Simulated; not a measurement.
Crystal: BaO (Fm-3m, rock salt, 2 atoms a cell, 21.7 Å³ an atom); both levels run on this one cell.

Complex bands along the normal of (111) by the program (plane waves, PAW, no spin-orbit coupling). r2SCAN gives a gap of 2.44 eV and a slowest mid-gap decay of 0.362 1/Å.

Q: What does PBE give on the same cell, and what does that do to the current through 2 nm?

A: Gap 2.11 eV, κ = 0.330 1/Å. The mid-gap transmission through 2 nm changes by exp(2 × 20 × (0.362 − 0.330)) = a factor of 3.6 against r2SCAN.

The program is a first-principles code.
